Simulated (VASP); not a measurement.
ZnF2: band gap against strain

ZnF2 (rutile, P4_2/mnm, 11.660 Å³/atom and stress up to 0.24 GPa in the relaxed cell, c along z) under a strain ε along c (axis z), the other axes held. PBEsol in VASP (plane waves, PAW), 600 eV, 8×8×10 Γ-centred mesh, Gaussian smearing 0.05 eV; ions are relaxed, or left where forces stay under 0.02 eV/Å, within the symmetry of each cell. Gaps are the smallest on the run's k-mesh, which can miss an edge that lies off it, without spin-orbit coupling; in all rows the valence edge lies at Γ and the conduction edge at Γ.

Here s stands for strain and Eg for gap.

| strain (%) | gap (eV) |
|---|---|
| -3.00 | ? |
| -2.00 | 3.398 |
| -1.50 | 3.385 |
| -1.00 | 3.376 |
| 0.00 | 3.347 |

**Question.** Using a straight line, estimate the missing Eg at s = -3.00 from the other rows, showing the fit.

**Answer.** Means: s -1.1250, Eg 3.3765. About the means, the sum of products is -0.055250 and the sum of squares of s is 2.1875; the slope is their ratio. Least squares gives Eg = 3.3481 - 0.02526·s. Residuals (row less fit): -0.0006, -0.0010, 0.0026, -0.0011; standard error 0.0022 (degrees of freedom: 2). Over these rows the gap moves by -2.5 ± 0.1 eV per unit strain. At the withheld row, Eg = 3.3481 - 0.02526 × (-3.0) = 3.4239 eV. The calculation gives 3.416 eV, 0.0079 eV below the prediction (11.4 % of the range of Eg in the table). The row lies outside the fitted rows, so this is an extrapolation. From the scatter of the fitted rows alone, a prediction at this place has a standard error of 0.0037 eV, so the miss is 2.1 times that.

A polynomial of degree 2 through the 5 other runs of the series gives 3.419 there. Rows are the converged runs of the series near zero and its far end, less any whose ions stayed unrelaxed beside relaxed ones; series whose fitted rows scatter by over a few per cent of the range, as at a crossing or softening among them, aren't shown in this form. Most that stay on the fit to the last digits aren't either.
